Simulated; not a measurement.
A structure of (W,Ta)Si2 alloy cell Ta2WSi6 (CrSi2 (C40) type start) off equilibrium:

```yaml
crystal:
  lattice:
    - [4.74203, 0.00522, -0.00253]
    - [-2.37002, 4.11135, 6.59456]
    - [-2.37906, -4.11429, 6.59314]
  atoms:
    - { symbol: W, position: [0.84302, 0.33616, 0.83043] }
    - { symbol: Ta, position: [0.32512, 0.82915, 0.33143] }
    - { symbol: W, position: [0.74477, 0.24856, 0.25267] }
    - { symbol: Ta, position: [0.25785, 0.75582, 0.74557] }
    - { symbol: Ta, position: [0.65847, 0.66947, 0.16499] }
    - { symbol: Ta, position: [0.17506, 0.16525, 0.66817] }
    - { symbol: Si, position: [0.74691, 0.57329, 0.92118] }
    - { symbol: Si, position: [0.24883, 0.09393, 0.40442] }
    - { symbol: Si, position: [0.14520, 0.83140, 0.99393] }
    - { symbol: Si, position: [0.66548, 0.34209, 0.49596] }
    - { symbol: Si, position: [0.32307, 0.16464, 0.00364] }
    - { symbol: Si, position: [0.82163, 0.66531, 0.50620] }
    - { symbol: Si, position: [0.24695, 0.40474, 0.09182] }
    - { symbol: Si, position: [0.75079, 0.91654, 0.58353] }
    - { symbol: Si, position: [0.16950, 0.49150, 0.33851] }
    - { symbol: Si, position: [0.68641, 0.00208, 0.83707] }
    - { symbol: Si, position: [0.35195, 0.49755, 0.67198] }
    - { symbol: Si, position: [0.83898, 0.01253, 0.15851] }
```

Level of theory: PBE (plane waves to 420 eV, PAW). No spin–orbit coupling; the runs are not spin-polarised. Its k-point mesh 7×5×5, Fermi–Dirac width 0.05 eV.

Question: What forces act on the atoms (eV/Å, in the order given), and what is the pressure?

Answer: 
```tsv
atom	Fx	Fy	Fz
W1	-0.058	-0.279	0.126
Ta2	-0.185	0.057	0.444
W3	0.197	0.276	-0.266
Ta4	-0.187	-0.460	-0.154
Ta5	0.068	-0.124	0.186
Ta6	0.043	0.141	-0.118
Si7	0.053	0.785	0.337
Si8	0.090	-0.391	0.112
Si9	0.155	0.135	0.207
Si10	-0.289	-0.149	-0.146
Si11	0.107	-0.229	-0.322
Si12	0.181	0.134	-0.165
Si13	-0.055	0.341	0.293
Si14	-0.083	-0.353	-0.014
Si15	0.253	-0.005	0.169
Si16	-0.161	-0.006	-0.332
Si17	-0.254	0.522	-0.107
Si18	0.126	-0.395	-0.249
```

Pressure: 0.46 GPa.
